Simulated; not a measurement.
Base system: Rh in the fcc (Cu type) structure (space group Fm-3m, No. 225; relaxed with 0.1 eV smearing).

```yaml
crystal:
  lattice:
    - [0.00000, 1.91600, 1.91600]
    - [1.91600, 0.00000, 1.91600]
    - [1.91600, 1.91600, 0.00000]
  atoms:
    - { symbol: Rh, position: [0.00000, 0.00000, 0.00000] }
```

Cartesian axes are those of the cell as printed.

Level of theory: plane-wave PAW DFT at the PBE level (unnamed code 420 eV), without spin-orbit coupling.

Base values:

```
Item                             Result
-----------------------------  --------
Pressure                        0.0 GPa
Shortest interatomic distance  271.0 pm
```

It is then changed as follows: the cell is stretched by 3.00 % along z with no lateral relaxation, atoms relaxed at fixed cell.

What does the calculation give for the energy relative to the base after the change?

The energy rises by 15 meV/atom.

Estimate the effect on the pressure.

The pressure (mean of the normal stresses, compression positive) goes from zero to -6.8 GPa.

Estimate the effect on the shortest interatomic distance.

The shortest interatomic distance stays 271.0 pm.

The cells carry an imposed strain or load. No phonon test of stability was made. The final runs are not spin-polarised. Rh lies near a magnetic instability that expansion can trigger; it was not tested.
